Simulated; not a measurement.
Worked example: relaxation of the atoms of a (101) slab of Al3Sc (cut from a parent of space group no. 221; 12 atoms in the cell).

Level of theory: PBE, PAW files (plane waves).

```xyz
12
Lattice="4.1000 0.0000 0.0000 0.0000 5.7983 0.0000 0.0000 0.0000 23.2479" Properties=species:S:1:pos:R:3 pbc="T T T"
Sc    -0.0161     2.6328     9.4401
Sc     0.0180     5.5527    12.3120
Sc     0.0187     2.6385    15.2521
Al     2.0639     1.2038     8.0062
Al     0.0244     5.6094     9.4425
Al     2.0580     4.1174     8.0163
Al     2.0753     4.1073    10.8482
Al    -0.0121     2.6793    12.3642
Al     2.0157     1.2590    10.9092
Al     2.0432     1.2259    13.7837
Al    -0.0543     5.5526    15.2484
Al     2.0653     4.1471    13.8647
```

Reference input (self-consistent single point, DFT, PBE, plane waves, PAW files): kpoints.mp_grid.grid = 7 5 1; hamiltonian.xc = pbe; hamiltonian.pseudopotentials = {kind: paw} (the program's default PAW files); scf.occupations.method = gaussian; scf.occupations.width = 0.1 eV. This run's input differs from it in these lines:

```diff
@@ -26,2 +26,3 @@
   occupations: { method: gaussian, width: 0.1 eV }
+relax: {}
 output:
```

Output (repeated stretches shortened):

```
   [... SCF lines of the steps left out ...]
relax step   1: F+E_penalty+E_count = -11245.84148026 eV  Δ(F+E_penalty+E_count) = +0.000e0 eV  max|allowed force component| = 8.986e-1 eV/Å  Δτ_max = 0.0000 Å  (10 SCF iters, dr2 threshold 2.50e-6 eV, accepted)
relax step   2: F+E_penalty+E_count = -11246.01319117 eV  Δ(F+E_penalty+E_count) = -1.717e-1 eV  max|allowed force component| = 4.728e-1 eV/Å  Δτ_max = 0.1963 Å  (5 SCF iters, dr2 threshold 5.05e-5 eV, accepted)
relax step   3: F+E_penalty+E_count = -11246.04424808 eV  Δ(F+E_penalty+E_count) = -3.106e-2 eV  max|allowed force component| = 6.164e-2 eV/Å  Δτ_max = 0.0492 Å  (5 SCF iters, dr2 threshold 1.40e-5 eV, accepted)
relax step   4: F+E_penalty+E_count = -11246.04578124 eV  Δ(F+E_penalty+E_count) = -1.533e-3 eV  max|allowed force component| = 2.321e-2 eV/Å  Δτ_max = 0.0205 Å  (6 SCF iters, dr2 threshold 2.37e-7 eV, accepted)
relax step   5: F+E_penalty+E_count = -11246.04606256 eV  Δ(F+E_penalty+E_count) = -2.813e-4 eV  max|allowed force component| = 7.851e-3 eV/Å  Δτ_max = 0.0075 Å  (6 SCF iters, accepted)
Free energy (F): -11246.046063 eV
Internal energy: -11246.008154 eV  (E = F + TS)
E sigma→0 (E₀):  -11246.027108 eV
Entropy (-TS):   -0.037909 eV (-3.159 meV/atom)
Fermi energy:    1.066261 eV
--- Forces (eV/Å), atoms counted from 1 ---
  atom   1  Sc     0.00037545    -0.00012469     0.00311252
  atom   2  Sc     0.00013728    -0.00040307     0.00026074
  atom   3  Sc    -0.00034015     0.00078421    -0.00076253
  atom   4  Al    -0.00057875    -0.00402332    -0.00455135
  atom   5  Al     0.00047309    -0.00029143    -0.00272300
  atom   6  Al    -0.00048214     0.00422805    -0.00162873
  atom   7  Al     0.00044744    -0.00169205     0.00428679
  atom   8  Al    -0.00027879     0.00099210    -0.00240447
  atom   9  Al     0.00030384     0.00174762     0.00785433
  atom  10  Al    -0.00010594    -0.00009795    -0.00281428
   [... lines left out ...]
    - { symbol: Al, position: [0.49997621367521905, 0.2088934577064973, 0.46867088873984647] }
    - { symbol: Al, position: [0.5000112495004192, 0.20629301463677494, 0.5969229225000668] }
    - { symbol: Al, position: [1.7495825472405258e-5, 0.960285355635215, 0.6568853298251625] }
    - { symbol: Al, position: [0.5000030583118873, 0.7143738487848231, 0.5969089829770462] }
```

The run converged. 

Summary of the result:
```
Item                                                      Value
-----------------------------------------------  --------------
Free energy E − TS (on the zero of these files)  -11246.0461 eV
Fermi level (on the code's own zero)                    1.07 eV
Pressure averaged over the cell with its vacuum       -0.54 GPa
Largest force (vector length)                        0.008 eV/Å
Relaxation steps                                              5
```

The starting cell has typed, rounded lattice constants, without a prior relaxation at this level. The slab is cut from that crystal, and its faces start unrelaxed. Its atoms were displaced at random. The two faces of this cut differ, and no dipole correction was used.

Cost on one core of a shared machine: roughly 2 min.

Keys are those of the program.
